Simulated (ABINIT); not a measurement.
Input and output of a self-consistent single point for a (001) slab of SrO (cut from a parent of space group no. 225; 4 atoms in the cell) (ABINIT).

Method: PBEsol, norm-conserving pseudopotentials (PseudoDojo nc-sr-04 PBEsol standard) (plane waves; ABINIT).

```xyz
4
Lattice="3.6304 0.0000 0.0000 -3.6304 3.6304 0.0000 0.0000 0.0000 16.5672" Properties=species:S:1:pos:R:3 pbc="T T T"
O     -1.8152     1.8152     9.5672
O      0.0000     0.0000     7.0000
Sr     0.0000     0.0000     9.5672
Sr    -1.8152     1.8152     7.0000
```

Reference input (self-consistent single point, DFT, PBEsol, plane waves, norm-conserving pseudopotentials (PseudoDojo nc-sr-04 PBEsol standard)): pseudos = [O.upf, Sr.upf]; ecut = 42 Ha; ixc = -116133; occopt = 3; tsmear = 0.00183747 Ha; ngkpt = 4 4 1; nshiftk = 1; shiftk = 0 0 0; potentials = PseudoDojo nc-sr-04 PBEsol standard; nband = 22; kptopt = 1; nstep = 100. This run's input differs from it in these lines:

```diff
@@ -17,3 +17,3 @@
         -3.4302573176    3.4302573176   13.2280847349
-ecut 42
+ecut 21
 ixc -116133
```

Output (repeated stretches shortened):

```
--- !BeginCycle
solver: {iscf: 7, nstep: 100, nline: 4, wfoptalg: 0, }
tolerances: {toldfe: 1.00E-09, }
...

     iter   Etot(hartree)      deltaE(h)  residm     vres2
 ETOT  1  -100.99482492035    -1.010E+02 8.562E-02 6.182E+03
 ETOT  2  -100.65109018869     3.437E-01 1.348E-02 3.521E+03
 ETOT  3  -101.31072519819    -6.596E-01 8.519E-03 2.888E+03
 ETOT  4  -101.40979026394    -9.907E-02 1.239E-03 1.626E+03
 ETOT  5  -101.42113543726    -1.135E-02 2.142E-03 1.101E+03
   [... 32 lines left out ...]
 ETOT 38  -101.42581568200     2.994E-10 1.404E-06 8.527E-05
 ETOT 39  -101.42581568482    -2.816E-09 1.432E-07 6.327E-06
 ETOT 40  -101.42581568478     4.508E-11 3.979E-07 2.909E-06
 ETOT 41  -101.42581568471     6.949E-11 4.453E-08 2.834E-06
 At SCF step   41, etot is converged :
  for the second time, diff in etot=  6.949E-11 < toldfe=  1.000E-09

 Cartesian components of stress tensor (hartree/bohr^3)
  sigma(1 1)=  4.81678200E-04  sigma(3 2)=  0.00000000E+00
  sigma(2 2)=  4.81678200E-04  sigma(3 1)=  0.00000000E+00
  sigma(3 3)=  4.37104045E-04  sigma(2 1)=  1.33724251E-14

 ----iterations are completed or convergence reached----

 reduced coordinates (array xred) for    4 atoms
       0.000000000000      0.499999999997      0.577477999998
       0.000000000000     -0.000000000003      0.422521999999
       0.000000000000     -0.000000000003      0.577477999998
       0.000000000000      0.499999999997      0.422521999999
 cartesian forces (eV/Angstrom) at end:
    1     -0.00000000000000     0.00000000000000    -0.60800048176074
   [... lines left out ...]
 Fermi (or HOMO) energy (eV) =   0.46961   Average Vxc (eV)=  -4.09908
   [... lines left out ...]
total_energy        : -1.01425815684706E+02
total_energy_eV     : -2.75993680391015E+03
band_energy         : -1.47722394644643E+01
...

-Cartesian components of stress tensor (GPa)         [Pressure= -1.3734E+01 GPa]
- sigma(1 1)=  1.41714595E+01  sigma(3 2)=  0.00000000E+00
- sigma(2 2)=  1.41714595E+01  sigma(3 1)=  0.00000000E+00
- sigma(3 3)=  1.28600428E+01  sigma(2 1)=  3.93430265E-10

 Calculation completed.
```

The run converged in 41 iterations. Against the reference run the free energy rises by 1.07 eV/atom, the largest force goes from 0.630 to 0.608 eV/Å and the gap on the mesh goes from 2.458 to 2.413 eV.

The starting cell has typed, rounded lattice constants, without a prior relaxation at this level. The slab is cut from that crystal, and its faces are unrelaxed. Its lattice was rescaled by up to half a per cent. Spin polarisation is off, though cut faces can carry moments; a gap of a slab can lie between surface states.

Cost on one core of a shared machine: roughly 2 min.
